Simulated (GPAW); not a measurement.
A series of runs on CuI (F-43m, 2 atoms in the cell)

```xyz
2
Lattice="0.0000 3.0903 3.0903 3.0903 0.0000 3.0903 3.0903 3.0903 0.0000" Properties=species:S:1:pos:R:3 pbc="T T T"
Cu     0.0000     0.0000     0.0000
I      1.5452     1.5452     1.5452
```

Base run A: PBE, GPAW PAW datasets PBE (gpaw-data 1.0.1) (GPAW), self-consistent single point.

Its settings: mode = pw; ecut = 850 eV; xc = PBE; kpts = 5 5 5; mesh shift (steps) = 0 0 0; occupations.name = methfessel-paxton; occupations.width = 0.05 eV; occupations.order = 0; nbands = -4; convergence.density = 1e-05 e/electron; convergence.energy = 1e-05 eV/electron; convergence.bands = -2; symmetry.symmorphic = false; symmetry.tolerance = 0.0005; maxiter = 150.

The starting cell has typed, rounded lattice constants, without a prior relaxation at this level. Its lattice was rescaled by a random factor within 2.5 % of one. Spin-orbit coupling is off.

ΔF is the free energy per atom less that of run A. 

```json
[
 {"run": "A", "change": "base", "ΔF (meV/atom)": "0.00", "pressure (GPa)": "-1.27", "gap on the mesh (eV)": "0.996", "iterations": "23"},
 {"run": "B", "change": "symmetry.symmorphic: false → default", "ΔF (meV/atom)": "0.00", "pressure (GPa)": "-1.27", "gap on the mesh (eV)": "0.996", "iterations": "23"},
 {"run": "C", "change": "symmetry.tolerance: 0.0005 → default", "ΔF (meV/atom)": "0.00", "pressure (GPa)": "-1.27", "gap on the mesh (eV)": "0.996", "iterations": "23"},
 {"run": "D", "change": "symmetry.symmorphic: false → default; symmetry.tolerance: 0.0005 → default; symmetry.point_group: default → false", "ΔF (meV/atom)": "0.00", "pressure (GPa)": "-1.27", "gap on the mesh (eV)": "0.996", "iterations": "26"},
 {"run": "E", "change": "symmetry.symmorphic: false → default; symmetry.tolerance: 0.0005 → default; symmetry: default → off", "ΔF (meV/atom)": "0.00", "pressure (GPa)": "-1.27", "gap on the mesh (eV)": "0.996", "iterations": "26"}
]
```

Runs B, C, D, E gave the same state as A (within 1 meV/atom). The fewest iterations to that state were 23 (A, B, C); the most were 26.
